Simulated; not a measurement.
# (SrTiO3)4/(SrZrO3)4 cubic perovskite (001) superlattice on KTaO3 (SrZrO3 held in this type, which need not be the stable form; untilted and non-polar, as the cell's symmetry holds it, where a distortion can lie lower)

A (001) superlattice of 4 unit cells of SrTiO3 and 4 of SrZrO3 (both in the cubic perovskite type), in-plane lattice that of KTaO3; the cell holds Sr8O24Ti4Zr4 (SrZrO3 held in this type, which need not be the stable form; untilted and non-polar, as the cell's symmetry holds it, where a distortion can lie lower). Offsets are the edge of SrZrO3 less that of SrTiO3.

Values marked by level come from PBE (plane waves to 420 eV, PAW); HSE06 (plane waves to 420 eV, PAW). Geometries and values that name no level are of the first. Scalar-relativistic, without spin–orbit coupling; the runs are not spin-polarised; PBE gaps are too small against experiment. Its k-point mesh 6×6×1, Fermi–Dirac width 0.01 eV. HSE06 ran on meshes of its own (4×4×1, 5×5×5); its edges and gaps are taken over the mesh and over extra points off it, mostly where PBE has its edges.

The period comes out as 32.55 Å and the in-plane lattice vector is 4.025 Å. The strain of bulk SrTiO3 held on this lattice, in plane and along the normal comes out as +2.24 %, then -1.30 % and the strain of bulk SrZrO3 held on this lattice, in plane and along the normal is -3.53 %, then +1.87 %. The PBE gap of the superlattice over the mesh and listed points off it is 1.80 eV, the HSE06 gap of the superlattice over the mesh and listed points off it is 3.24 eV and the valence offset, SrZrO3 less SrTiO3 (PBE) is -0.15 eV. The valence offset, SrZrO3 less SrTiO3 (HSE06 edges on the PBE line-up) is -0.18 eV and the conduction offset, SrZrO3 less SrTiO3 (HSE06 edges on the PBE line-up) is +1.49 eV. The alignment (HSE06 edges on the PBE line-up) comes out as type I (straddling) and the valence offset with the HSE06 line-up is -0.14 eV. The conduction offset with the HSE06 line-up comes out as +1.53 eV.

```yaml
crystal:
  lattice:
    - [4.02460, 0.00000, 0.00000]
    - [0.00000, 4.02460, 0.00000]
    - [0.00000, 0.00000, 32.54866]
  atoms:
    - { symbol: Sr, position: [0.00000, 0.00000, 0.00064] }
    - { symbol: O, position: [0.50000, 0.50000, 0.99939] }
    - { symbol: Ti, position: [0.50000, 0.50000, 0.05857] }
    - { symbol: O, position: [0.50000, 0.00000, 0.05878] }
    - { symbol: O, position: [0.00000, 0.50000, 0.05878] }
    - { symbol: Sr, position: [0.00000, 0.00000, 0.11909] }
    - { symbol: O, position: [0.50000, 0.50000, 0.11866] }
    - { symbol: Ti, position: [0.50000, 0.50000, 0.17826] }
    - { symbol: O, position: [0.50000, 0.00000, 0.17832] }
    - { symbol: O, position: [0.00000, 0.50000, 0.17832] }
    - { symbol: Sr, position: [0.00000, 0.00000, 0.23800] }
    - { symbol: O, position: [0.50000, 0.50000, 0.23800] }
    - { symbol: Ti, position: [0.50000, 0.50000, 0.29773] }
    - { symbol: O, position: [0.50000, 0.00000, 0.29768] }
    - { symbol: O, position: [0.00000, 0.50000, 0.29768] }
    - { symbol: Sr, position: [0.00000, 0.00000, 0.35691] }
    - { symbol: O, position: [0.50000, 0.50000, 0.35733] }
    - { symbol: Ti, position: [0.50000, 0.50000, 0.41743] }
    - { symbol: O, position: [0.50000, 0.00000, 0.41722] }
    - { symbol: O, position: [0.00000, 0.50000, 0.41722] }
    - { symbol: Sr, position: [0.00000, 0.00000, 0.47535] }
    - { symbol: O, position: [0.50000, 0.50000, 0.47661] }
    - { symbol: Zr, position: [0.50000, 0.50000, 0.54248] }
    - { symbol: O, position: [0.50000, 0.00000, 0.54233] }
    - { symbol: O, position: [0.00000, 0.50000, 0.54233] }
    - { symbol: Sr, position: [0.00000, 0.00000, 0.60702] }
    - { symbol: O, position: [0.50000, 0.50000, 0.60737] }
    - { symbol: Zr, position: [0.50000, 0.50000, 0.67274] }
    - { symbol: O, position: [0.50000, 0.00000, 0.67271] }
    - { symbol: O, position: [0.00000, 0.50000, 0.67271] }
    - { symbol: Sr, position: [0.00000, 0.00000, 0.73800] }
    - { symbol: O, position: [0.50000, 0.50000, 0.73800] }
    - { symbol: Zr, position: [0.50000, 0.50000, 0.80325] }
    - { symbol: O, position: [0.50000, 0.00000, 0.80329] }
    - { symbol: O, position: [0.00000, 0.50000, 0.80329] }
    - { symbol: Sr, position: [0.00000, 0.00000, 0.86897] }
    - { symbol: O, position: [0.50000, 0.50000, 0.86863] }
    - { symbol: Zr, position: [0.50000, 0.50000, 0.93352] }
    - { symbol: O, position: [0.50000, 0.00000, 0.93366] }
    - { symbol: O, position: [0.00000, 0.50000, 0.93366] }
```
